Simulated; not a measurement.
A periodic model of liquid or glassy (it is in mid-quench) Si$_{24}$O$_{49}$Mg: The frame is taken from the quench, at a set temperature of 2537 K (mean kinetic temperature of the ramp that ends there 3047 K), run with the CHGNet potential and a short-range wall. O atoms were pushed apart under 1.9 Å during the dynamics, to hinder bonds among them. The volume is set by the preparation, not predicted. It is a model cell: composition and starting density were chosen by hand, and all elements were melted together. The stretch lasted under a few ps.

```yaml
crystal:
  lattice:
    - [10.35630, 0.00000, 0.00000]
    - [0.00000, 10.35630, 0.00000]
    - [0.00000, 0.00000, 10.35630]
  atoms:
    - { symbol: Si, position: [0.08909, 0.03755, 0.02652] }
    - { symbol: Si, position: [0.80067, 0.39639, 0.27742] }
    - { symbol: Si, position: [0.65856, 0.64371, 0.33527] }
    - { symbol: Si, position: [0.31656, 0.76199, 0.56715] }
    - { symbol: Si, position: [0.43687, 0.01429, 0.17090] }
    - { symbol: Si, position: [0.40310, 0.66595, 0.85099] }
    - { symbol: Si, position: [0.18070, 0.25189, 0.89422] }
    - { symbol: Si, position: [0.37117, 0.30597, 0.24613] }
    - { symbol: Si, position: [0.43884, 0.39310, 0.99220] }
    - { symbol: Si, position: [0.80565, 0.99629, 0.93667] }
    - { symbol: Si, position: [0.19097, 0.52769, 0.32466] }
    - { symbol: Si, position: [0.77772, 0.63853, 0.62208] }
    - { symbol: Si, position: [0.31988, 0.23853, 0.54192] }
    - { symbol: Si, position: [0.38409, 0.74337, 0.29481] }
    - { symbol: Si, position: [0.80219, 0.89093, 0.40966] }
    - { symbol: Si, position: [0.29890, 0.91143, 0.93059] }
    - { symbol: Si, position: [0.69685, 0.72006, 0.89143] }
    - { symbol: Si, position: [0.06644, 0.29076, 0.18044] }
    - { symbol: Si, position: [0.82739, 0.34680, 0.55281] }
    - { symbol: Si, position: [0.13303, 0.33258, 0.60741] }
    - { symbol: Si, position: [0.73864, 0.07029, 0.65821] }
    - { symbol: Si, position: [0.41996, 0.02746, 0.70092] }
    - { symbol: Si, position: [0.72464, 0.12732, 0.18109] }
    - { symbol: Si, position: [0.04948, 0.73233, 0.47660] }
    - { symbol: O, position: [0.53921, 0.72841, 0.88692] }
    - { symbol: O, position: [0.42369, 0.15975, 0.60691] }
    - { symbol: O, position: [0.15231, 0.88559, 0.01816] }
    - { symbol: O, position: [0.84465, 0.04096, 0.78244] }
    - { symbol: O, position: [0.73115, 0.52588, 0.24804] }
    - { symbol: O, position: [0.72661, 0.71618, 0.73372] }
    - { symbol: O, position: [0.09222, 0.13369, 0.18077] }
    - { symbol: O, position: [0.57656, 0.04282, 0.76319] }
    - { symbol: O, position: [0.18659, 0.09488, 0.91923] }
    - { symbol: O, position: [0.28906, 0.63020, 0.24325] }
    - { symbol: O, position: [0.31863, 0.99299, 0.80557] }
    - { symbol: O, position: [0.06588, 0.29309, 0.01443] }
    - { symbol: O, position: [0.28922, 0.32392, 0.97728] }
    - { symbol: O, position: [0.37253, 0.66836, 0.69852] }
    - { symbol: O, position: [0.28829, 0.37265, 0.63167] }
    - { symbol: O, position: [0.82986, 0.04411, 0.26227] }
    - { symbol: O, position: [0.28964, 0.75600, 0.91020] }
    - { symbol: O, position: [0.77035, 0.49259, 0.64963] }
    - { symbol: O, position: [0.75741, 0.21876, 0.61819] }
    - { symbol: O, position: [0.45226, 0.39412, 0.15595] }
    - { symbol: O, position: [0.42050, 0.97685, 0.01885] }
    - { symbol: O, position: [0.72510, 0.86229, 0.96158] }
    - { symbol: O, position: [0.16811, 0.17144, 0.54276] }
    - { symbol: O, position: [0.94780, 0.00073, 0.98218] }
    - { symbol: O, position: [0.07762, 0.63669, 0.35090] }
    - { symbol: O, position: [0.74415, 0.11470, 0.02738] }
    - { symbol: O, position: [0.99264, 0.37535, 0.57863] }
    - { symbol: O, position: [0.41748, 0.52992, 0.91797] }
    - { symbol: O, position: [0.78144, 0.39003, 0.42803] }
    - { symbol: O, position: [0.78951, 0.98054, 0.54003] }
    - { symbol: O, position: [0.95995, 0.86546, 0.44833] }
    - { symbol: O, position: [0.39270, 0.90202, 0.28071] }
    - { symbol: O, position: [0.16996, 0.75705, 0.56364] }
    - { symbol: O, position: [0.22562, 0.36451, 0.20771] }
    - { symbol: O, position: [0.94615, 0.38539, 0.23638] }
    - { symbol: O, position: [0.52186, 0.65855, 0.26029] }
    - { symbol: O, position: [0.38911, 0.31126, 0.39811] }
    - { symbol: O, position: [0.37535, 0.16190, 0.19278] }
    - { symbol: O, position: [0.70597, 0.81334, 0.29643] }
    - { symbol: O, position: [0.54901, 0.32640, 0.91764] }
    - { symbol: O, position: [0.13204, 0.30421, 0.77563] }
    - { symbol: O, position: [0.74937, 0.59032, 0.97185] }
    - { symbol: O, position: [0.39662, 0.70691, 0.45644] }
    - { symbol: O, position: [0.14737, 0.42214, 0.43231] }
    - { symbol: O, position: [0.58508, 0.01348, 0.21131] }
    - { symbol: O, position: [0.36817, 0.89510, 0.59779] }
    - { symbol: O, position: [0.73624, 0.27913, 0.21234] }
    - { symbol: O, position: [0.69383, 0.64284, 0.47223] }
    - { symbol: O, position: [0.92218, 0.69339, 0.58541] }
    - { symbol: Mg, position: [0.71200, 0.42570, 0.93110] }
```

The numbers are results of PBE, scalar-relativistic without spin-orbit coupling (plane waves to 420 eV, PAW), not measurements. Sampling: the zone centre alone; Fermi-Dirac width 0.1 eV; no spin polarisation.

Q: What static pressure (without the ions' kinetic part) does the frame have on this sampling and cutoff?

A: 1.78 GPa

Q: Give the DFT forces beside those of the CHGNet potential, and the mean absolute difference of the components.

A: 
| atom | Fx | Fy | Fz | Fx CHGNet | Fy CHGNet | Fz CHGNet |
|---|---|---|---|---|---|---|
| Si1 | -0.43 | -1.15 | 3.12 | -0.34 | -1.14 | 2.83 |
| Si2 | 0.00 | 0.75 | -0.19 | 0.07 | 0.71 | -0.39 |
| Si3 | -0.83 | 2.72 | -8.51 | -1.13 | 2.28 | -8.42 |
| Si4 | 3.99 | -2.80 | 6.38 | 4.00 | -2.87 | 6.09 |
| Si5 | 0.44 | 0.90 | 0.30 | 0.62 | 0.89 | 0.53 |
| Si6 | -0.19 | 0.25 | -1.28 | -0.01 | 0.42 | -1.44 |
| Si7 | 0.80 | -0.44 | 10.10 | 0.54 | -0.56 | 10.49 |
| Si8 | -1.34 | -1.78 | 0.44 | -1.57 | -1.71 | 0.43 |
| Si9 | -3.78 | 0.06 | 0.07 | -3.96 | -0.11 | 0.29 |
| Si10 | -1.87 | 0.90 | -0.95 | -1.69 | 1.15 | -0.95 |
| Si11 | -0.33 | -1.08 | 0.59 | -0.51 | -1.18 | 0.15 |
| Si12 | 2.77 | -0.39 | -5.45 | 2.92 | 0.07 | -5.84 |
| Si13 | -2.35 | 4.36 | -3.82 | -2.04 | 4.24 | -3.67 |
| Si14 | 3.87 | -1.45 | 1.96 | 3.94 | -1.27 | 1.88 |
| Si15 | 2.09 | 2.14 | -4.40 | 1.74 | 2.34 | -4.01 |
| Si16 | -1.74 | -1.74 | 4.64 | -1.54 | -1.51 | 4.00 |
| Si17 | -1.07 | -0.80 | 1.54 | -1.12 | -0.68 | 1.49 |
| Si18 | 1.95 | -0.65 | -4.40 | 1.93 | 0.11 | -4.29 |
| Si19 | 3.66 | 1.13 | 10.69 | 3.76 | 1.06 | 10.56 |
| Si20 | 2.08 | -1.62 | 0.82 | 2.37 | -1.55 | 1.08 |
| Si21 | -0.49 | -1.62 | 4.09 | -0.02 | -1.80 | 3.65 |
| Si22 | 3.49 | -1.81 | -3.22 | 3.38 | -1.35 | -2.92 |
| Si23 | -0.85 | -5.34 | 1.26 | -0.82 | -4.99 | 1.19 |
| Si24 | -6.25 | -0.06 | 0.17 | -6.49 | 0.52 | -0.07 |
| O25 | 1.17 | 0.92 | 0.16 | 1.16 | 0.85 | 0.20 |
| O26 | 2.77 | -4.02 | 2.48 | 2.73 | -4.09 | 2.35 |
| O27 | 1.56 | 3.53 | 0.64 | 1.33 | 3.38 | 0.91 |
| O28 | -3.03 | 0.00 | -0.81 | -3.39 | -0.04 | -1.04 |
| O29 | -1.16 | 3.17 | -0.19 | -1.28 | 3.49 | -0.21 |
| O30 | -1.29 | 2.85 | 3.30 | -1.35 | 2.81 | 3.56 |
| O31 | -0.35 | -1.55 | -0.51 | -0.50 | -1.97 | -0.37 |
| O32 | 0.55 | -0.45 | -3.50 | 0.46 | -0.62 | -3.57 |
| O33 | -1.50 | 2.18 | 0.67 | -1.13 | 2.04 | 0.50 |
| O34 | -1.73 | -1.26 | -0.01 | -1.93 | -1.52 | 0.40 |
| O35 | 0.79 | 0.29 | -2.31 | 0.39 | 0.16 | -1.87 |
| O36 | -1.41 | 0.69 | 0.56 | -1.41 | 0.40 | 0.22 |
| O37 | 3.42 | 0.29 | -0.94 | 3.70 | 0.37 | -1.15 |
| O38 | -0.75 | 0.18 | -1.94 | -0.81 | 0.13 | -1.82 |
| O39 | 0.23 | -0.94 | -1.90 | -0.16 | -1.02 | -2.10 |
| O40 | -0.50 | -0.64 | 2.03 | -0.44 | -1.10 | 2.17 |
| O41 | 1.17 | 0.02 | -0.03 | 1.22 | -0.19 | 0.02 |
| O42 | 0.60 | -6.33 | 0.32 | 0.70 | -6.49 | 0.19 |
| O43 | 0.55 | 1.93 | -0.91 | 0.58 | 2.06 | -1.00 |
| O44 | 2.23 | 1.89 | -2.21 | 2.55 | 2.12 | -2.47 |
| O45 | -1.61 | -1.13 | 0.36 | -1.68 | -1.12 | 0.35 |
| O46 | 1.38 | -0.05 | -1.01 | 1.42 | 0.00 | -1.07 |
| O47 | 1.67 | 3.00 | 0.34 | 1.69 | 2.95 | 0.27 |
| O48 | 2.07 | -0.11 | 1.34 | 2.15 | -0.03 | 1.59 |
| O49 | -0.88 | 1.49 | 0.89 | -1.20 | 1.74 | 0.89 |
| O50 | -0.39 | 0.09 | -1.56 | -0.65 | -0.06 | -1.69 |
| O51 | -6.59 | -0.69 | 0.10 | -7.00 | -0.59 | 0.43 |
| O52 | -0.71 | -1.04 | 1.12 | -0.78 | -1.00 | 1.15 |
| O53 | -1.97 | 0.54 | -4.45 | -1.87 | 0.46 | -4.08 |
| O54 | -2.51 | -0.14 | -0.01 | -2.95 | 0.36 | 0.44 |
| O55 | 0.20 | -0.59 | -2.68 | 0.85 | -1.05 | -3.21 |
| O56 | -1.73 | -1.68 | -0.87 | -1.96 | -1.63 | -0.94 |
| O57 | -3.25 | -0.06 | 0.06 | -3.21 | -0.11 | 0.14 |
| O58 | -4.24 | 1.70 | 1.23 | -4.23 | 1.59 | 1.36 |
| O59 | 4.35 | -1.03 | -0.96 | 4.44 | -1.17 | -0.86 |
| O60 | -0.63 | 0.76 | 0.14 | -0.40 | 0.81 | 0.23 |
| O61 | -0.20 | -1.27 | 2.60 | -0.51 | -1.46 | 2.97 |
| O62 | 0.08 | -2.66 | -0.16 | 0.12 | -2.72 | -0.11 |
| O63 | 2.21 | -1.14 | 3.49 | 2.66 | -1.17 | 3.62 |
| O64 | 3.20 | -0.58 | -0.21 | 3.24 | -0.63 | -0.34 |
| O65 | -4.04 | 2.42 | -8.27 | -4.13 | 2.52 | -8.66 |
| O66 | -0.18 | 2.71 | -1.48 | -0.08 | 2.54 | -1.69 |
| O67 | 0.40 | -0.97 | -4.78 | 0.40 | -0.97 | -4.76 |
| O68 | 1.73 | 1.15 | -0.72 | 2.45 | 1.06 | -0.83 |
| O69 | 2.62 | 3.59 | -0.46 | 2.85 | 3.92 | -0.57 |
| O70 | 2.82 | 7.16 | 1.67 | 2.87 | 7.35 | 1.83 |
| O71 | -2.55 | -1.75 | -1.50 | -2.81 | -2.08 | -1.33 |
| O72 | 1.72 | -0.01 | 8.28 | 1.72 | 0.05 | 8.16 |
| O73 | 1.11 | -1.49 | -0.70 | 1.16 | -2.08 | -0.45 |
| Mg74 | -1.05 | -1.45 | -0.65 | -1.00 | -1.36 | -0.41 |
(forces in eV/Å)
Mean absolute difference 0.184 eV/Å against an r.m.s. DFT component of 2.56 eV/Å.
